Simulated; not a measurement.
**Pressure series in Cs2AgBiBr6**

Take Cs₂AgBiBr₆ (space group Fm-3m, No. 225) as the base.

```cif
data_AgBiBr6Cs2
_chemical_formula_sum 'Cs2 Ag1 Bi1 Br6'
_space_group_name_H-M_alt 'P 1'
_space_group_IT_number 1
_cell_length_a 8.11544
_cell_length_b 8.11544
_cell_length_c 8.11544
_cell_angle_alpha 60.000
_cell_angle_beta 60.000
_cell_angle_gamma 60.000
loop_
_space_group_symop_operation_xyz
  'x, y, z'
loop_
_atom_site_label
_atom_site_type_symbol
_atom_site_fract_x
_atom_site_fract_y
_atom_site_fract_z
_atom_site_occupancy
Cs1 Cs 0.25000 0.25000 0.25000 1
Cs2 Cs 0.75000 0.75000 0.75000 1
Ag1 Ag 0.50000 0.50000 0.50000 1
Bi1 Bi 0.00000 0.00000 0.00000 1
Br1 Br 0.74863 0.25137 0.25137 1
Br2 Br 0.25137 0.74863 0.74863 1
Br3 Br 0.25137 0.74863 0.25137 1
Br4 Br 0.74863 0.25137 0.74863 1
Br5 Br 0.25137 0.25137 0.74863 1
Br6 Br 0.74863 0.74863 0.25137 1
```

Cell and atoms are relaxed at each pressure.

Method: PBE, PAW, cutoff 420 eV, spin-orbit coupling left out.

| change | band gap | width of the top valence band | volume per atom |
|---|---|---|---|
| base | 1.32 eV | 1.06 eV | 37.79 Å³ |
| pressure −2 GPa | 1.58 eV | 0.63 eV | 44.44 Å³ |
| pressure −1 GPa | 1.42 eV | 0.90 eV | 40.09 Å³ |
| pressure 1.8 GPa | 1.20 eV | 1.26 eV | 35.20 Å³ |
| pressure 4.2 GPa | 1.09 eV | 1.48 eV | 32.92 Å³ |
| pressure 9 GPa | 0.91 eV | 1.83 eV | 30.01 Å³ |
| pressure 18 GPa | 0.64 eV | 2.32 eV | 26.78 Å³ |
| pressure 30 GPa | [?] | [?] | [?] |
| pressure 45 GPa | zero | – | 22.10 Å³ |
| pressure 60 GPa | zero | – | 20.62 Å³ |

### Question
Some entries are withheld; estimate them.

### Answer

- pressure 30 GPa, band gap: 0.33 eV
- pressure 30 GPa, width of the top valence band: 2.76 eV
- pressure 30 GPa, volume per atom: 24.20 Å³

The mesh was chosen for an insulator and is coarse for the gapless case. Spin-orbit coupling, missing from the scalar runs, can matter with Bi. Load acts through the strain it causes; cell and atoms are relaxed under it. No phonon test of stability was made. Competing high-pressure phases were not computed. No Hubbard U is applied, and correlation can decide whether such a compound is a metal. All final runs are without spin polarisation. A zero or small gap of Cs2AgBiBr6 under pressure 45 GPa and Cs2AgBiBr6 under pressure 60 GPa can be the functional's error rather than a property of the material.
